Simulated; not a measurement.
We consider cubic perovskite RbZnF₃, described by r²SCAN+rVV10 (plane waves, PAW).

Numerical settings: plane-wave cutoff 560 eV, 8×8×8 k mesh, Fermi–Dirac smearing 0.01 eV, scalar-relativistic PAW data made under PBE.

Equation-of-state points:

| V (Å³/atom) | E − E_lowest (meV/atom) |
|---|---|
| 12.825 | 15.05 |
| 13.098 | 6.42 |
| 13.371 | 1.54 |
| 13.644 | 0.00 |
| 13.917 | 1.44 |
| 14.190 | 5.54 |
| 14.463 | 12.01 |

Question: What bulk modulus B0 and pressure derivative B′ does a third-order Birch–Murnaghan fit give?

Answer: V0 = 13.644 Å³/atom, B0 = 87.4 GPa, B′ = 4.7 (fit to the energies at full precision).

Measured, for comparison: equilibrium volume per atom 14.01 Å³/atom (temperature not stated, no zero-point or thermal correction; as tabulated in Moreira and Dias (2007), arXiv:cond-mat/0703451). Computed (rounded) less measured: equilibrium volume per atom -2.6 %.

The computed numbers hold no vibrational or temperature effects.

It cost around 110 core-seconds (rough) of CPU time.

The program is a first-principles code.
